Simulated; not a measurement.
Cell and atoms of amorphous Al$_{45}$O$_{72}$H$_{9}$:

```xyz
126
Lattice="10.8860 -0.0278 0.1003 -0.0278 10.8742 -0.0143 0.1003 -0.0143 10.8724" Properties=species:S:1:pos:R:3 pbc="T T T"
Al     5.3110     8.5975     9.5636
Al     7.5630     3.0150     7.9405
Al     2.8193     4.9698    10.4132
Al     6.0819     5.4433     9.2541
Al     2.5116     2.8072     4.8838
Al     0.8359     7.1182     1.7136
Al     0.6404     7.0477     9.4156
Al     8.9677     1.4821    10.1771
Al     5.1102    10.8087     0.9166
Al     0.6602     9.7248     4.1527
Al     3.2463     8.7898     2.9678
Al     1.4548     1.0664     7.3916
Al     1.3367     7.4638     6.2524
Al     2.8606     3.5905     7.8608
Al     8.4351    10.6087     4.8496
Al    10.7909     5.1206     4.2455
Al     7.9020     3.3397     4.4284
Al     3.8854     6.5830     7.4705
Al     0.0793     3.7285     8.5805
Al    10.5757     0.2708     2.3523
Al     9.1188     5.6633     7.9451
Al     7.7942     6.0196     2.9093
Al    10.1996     9.2751    10.6234
Al     4.6399     3.6074     2.6794
Al     5.3893     2.9768    10.4883
Al     2.4835     9.1460     8.5897
Al     1.8021     4.1784     2.4426
Al     4.6894     6.5766     3.5603
Al     9.0004     6.2941    10.8097
Al     2.0978     9.8293     0.4603
Al     3.5543     0.9754     9.6866
Al     6.6494     8.4906     4.0809
Al     2.3807     1.2280     1.9881
Al     9.6960     7.4371     5.2327
Al     9.1356     0.0530     7.9988
Al     6.6425     9.4386     7.0496
Al     5.1041     1.2540     7.1169
Al     1.3033     2.0799    10.5822
Al     5.3486     3.7894     5.4587
Al     6.1917     7.4567     0.9707
Al     6.1326     0.9969     4.1319
Al     3.1007    10.7093     5.5709
Al     6.8475     6.3536     6.0287
Al     7.5884     3.8810     1.1087
Al     9.3024     8.3752     2.5624
O      3.9864     8.0908     8.4614
O      1.3703     7.8136     7.9853
O      9.9976    10.6841     4.0687
O     10.7378     5.5213     8.7496
O      8.5914     6.6884     6.5761
O      9.2845     6.2300     3.8696
O      4.6845     0.6931     5.4024
O      2.1743     8.4227     1.5398
O      5.6656     9.1982     0.3701
O      1.0038     2.8592     1.4982
O      5.3051     1.1415    10.4332
O      2.4980     9.5036     4.4540
O      9.6407     9.8126     1.4371
O      0.1515     8.3094     3.1164
O      9.8076     7.7017     9.7871
O      1.0788     9.0417    10.0911
O      0.9785     0.3995     0.7332
O      0.6775     5.5425     2.5266
O      3.1961     4.6008     1.4290
O      7.4439     8.0076     2.2887
O      5.7656     3.5021     1.2662
O      7.8166     4.1998     2.8588
O      2.9096     6.9882     3.5031
O      2.9360     5.3309     8.2687
O      4.9280     6.4935     1.7950
O      3.9239     2.0570     8.2590
O      1.6109     6.3368    10.7698
O      5.6175     5.8961     7.4427
O      6.5146     6.5632     4.1320
O      5.5335    10.5855     7.7521
O      1.2812     0.3321     3.1204
O      7.0296     4.5390     5.5807
O      1.3455     3.9198     4.2062
O      2.5281    10.3220     7.2251
O      9.1356     3.8769     7.7775
O      3.4508    10.0282     9.9674
O      6.2025     2.5975     6.8435
O      1.1707     2.9487     7.3549
O      3.0284     7.0401     6.0131
O      3.6508     3.5132     6.1116
O      9.9130     7.1737     1.2704
O      8.2565     1.4931     8.5193
O      6.3010     8.1243     5.9503
O      1.7655     1.0047     9.1505
O      9.4024    10.6138     9.7381
O      8.5891     8.6248     4.3880
O      1.7683     3.6729     9.6938
O      4.9414     8.4581     3.4205
O      6.0971     0.7387     2.2237
O      7.8617     1.5438     4.6816
O      9.6697     3.7248     4.7686
O      4.5419     4.4917     9.9774
O      9.8137     1.8540     2.2848
O      3.5052    10.5537     1.7649
O      3.1982     2.4881     3.1357
O      7.4162     5.9397     1.0367
O      6.7457    10.2441     4.3629
O     10.7493     0.1463     7.2449
O      7.9112     2.1286     0.6186
O      8.2328    10.2078     6.6558
O      0.1678     8.8031     5.7166
O      5.7439     2.7452     4.0013
O      9.1817     4.5344     0.3490
O      4.5598     4.8468     4.0196
O      7.9239     6.0303     9.2232
O      5.6970     6.9465    10.1871
O     10.4566     2.4666     9.9897
O      0.2246     6.2839     5.5227
O      6.7393     3.6649     9.4101
O      6.9393     8.6856     8.6673
O      2.0427     1.2659     5.6384
O      2.9800     1.8821     0.3298
H      6.7726     1.3002     1.7454
H      9.9187     3.8458    10.9024
H      2.7874     6.9257     4.5033
H      9.0096     1.9592     1.7046
H     10.2024     2.9318     4.9400
H     10.8700    10.1433     6.7190
H      7.4315     7.8337     8.7834
H     10.8914     2.5675     1.9288
H      4.3121     5.8165     1.3894
```

Level of theory: PBE, scalar-relativistic without spin-orbit coupling (plane waves to 420 eV, PAW).

Preparation: random packing, a CHGNet melt and quench, and a DFT relaxation. O atoms were pushed apart under 1.9 Å during the dynamics, to hinder bonds among them. The hot cell started wider than the set density and was brought back towards it in steps. It is the lowest in DFT energy of 2 quenches. It is a model cell: composition and starting density were chosen by hand, and all elements were melted together. No dispersion term was used. A short ab initio anneal came between quench and relaxation. Its density started from a set value of 3.16 and ended at 3.06 g/cm³. The quench (nominally 370 K/ps over its main leg) was far faster than any real one, so the model tends to hold more defects than a real film. A cell of this size samples the disorder only roughly. Volume and shape were free in the relaxation.

Bonds are counted up to Al-Al 2.66 Å, Al-O 2.36 Å, Al-H 1.82 Å, O-O 1.58 Å, O-H 1.22 Å, H-H 0.90 Å. Two cations that share two anions don't count as bonded, nor two that share one unless they lie closer than Al-Al 2.59 Å.

### Question
Give the coordination numbers, mean bond lengths and angles.

### Answer

| Item | Result |
|---|---|
| Mean coordination of Al by anions | 4.76 (14 with 4, 28 with 5, 3 with 6) |
| Mean coordination of O | 3.10 (4 with 2, 57 with 3, 11 with 4) |
| Mean coordination of H | 1.00 (9 with 1) |
| Mean Al-O bond | 1.870 Å (spread 0.097 Å, 214 counted) |
| Mean O-H bond | 1.007 Å (spread 0.031 Å, 9 counted) |
| Bond angle at Al | mean 106.9°, spread 24.7° |
| Bond angle at O | mean 114.2°, spread 17.0° |

### Question
List the pairs of like atoms that count as bonded by the rules above.

### Answer
There are none by these rules.
